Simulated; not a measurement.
**Relaxation of the atoms of FeC3SO3 (P-1, 32 atoms in the cell) at several settings**

```
CELL_PARAMETERS angstrom
      6.69134     0.00000     0.00000
      1.54928     7.77247     0.00000
      2.89278     0.69572    11.29605
ATOMIC_POSITIONS crystal
  Fe 0.79203 0.68452 0.76292
  Fe 0.20797 0.31548 0.23708
  Fe 0.63916 0.00840 0.72022
  Fe 0.36084 0.99160 0.27978
  S  0.73883 0.80305 0.58265
  S  0.26117 0.19695 0.41735
  S  0.97352 0.87741 0.64258
  S  0.02648 0.12259 0.35742
  O  0.18922 0.97675 0.82147
  O  0.81078 0.02325 0.17853
  O  0.68376 0.15741 0.93572
  O  0.31624 0.84259 0.06428
  O  0.88232 0.71997 0.99780
  O  0.11768 0.28003 0.00220
  O  0.58940 0.34697 0.57631
  O  0.41060 0.65303 0.42369
  C  0.66790 0.09840 0.85234
  C  0.33210 0.90160 0.14766
  C  0.96730 0.47533 0.72757
  C  0.03270 0.52467 0.27243
  C  0.36300 0.99153 0.78163
  C  0.63700 0.00847 0.21837
  C  0.84777 0.70568 0.90694
  C  0.15223 0.29432 0.09306
  C  0.54780 0.60163 0.82516
  C  0.45220 0.39837 0.17484
  O  0.39196 0.54937 0.86195
  O  0.60804 0.45063 0.13805
  O  0.07590 0.34406 0.70539
  O  0.92410 0.65594 0.29461
  C  0.60810 0.21519 0.63014
  C  0.39190 0.78481 0.36986
```
Moments meant for the start (each program seeds them in its own way; μB, in the order of the atoms Fe Fe Fe Fe S S S S O O O O O O O O C C C C C C C C C C O O O O C C): 4.0 4.0 4.0 4.0 0.0 0.0 0.0 0.0 0.0 0.0 0.0 0.0 0.0 0.0 0.0 0.0 0.0 0.0 0.0 0.0 0.0 0.0 0.0 0.0 0.0 0.0 0.0 0.0 0.0 0.0 0.0 0.0.

Base: LDA (PW92), default PAW files made with PBE. Its settings: basis.ecutwfc = 420 eV; kpoints.mp_grid.grid = 2 2 1; hamiltonian.xc = lda; hamiltonian.pseudopotentials = {kind: paw} (the program's default PAW files); magnetization.spin_polarized = true; scf.occupations.method = cold; scf.occupations.width = 0.1 eV. Starting volume 18.36 Å³ per atom.

Each line gives the change from the base single point and the result:

- atoms moved at random; scf.convergence.dr2_threshold: default (1e-07 eV) → 0.001 eV; relax: default → atoms; relax.f_tol: default → 0.03 eV/Å: pressure -0.61 GPa; largest force (vector length) 0.009 eV/Å; relaxation steps 13; free energy against the base single point -59.2 meV/atom.
- atoms moved at random; relax: default → atoms; relax.f_tol: default → 0.1 eV/Å: pressure -0.66 GPa; largest force (vector length) 0.050 eV/Å; relaxation steps 8; free energy against the base single point -58.9 meV/atom.
- relax: default → atoms: pressure -0.61 GPa; largest force (vector length) 0.011 eV/Å; relaxation steps 16; free energy against the base single point -59.2 meV/atom.

The starting cell comes from a database of published, mostly measured structures (it also holds non-ambient and calculated ones), without a prior relaxation at this level. Its lattice was rescaled by a random factor within 2.5 % of one. The starting moments vanished: the run ended non-magnetic, which need not be the lowest state. The program warned that a starting moment was not kept. In the base run, forces exceed 1 eV/Å. The program's pressure includes its estimate of the finite-basis (Pulay) stress.

Keys are those of the program.
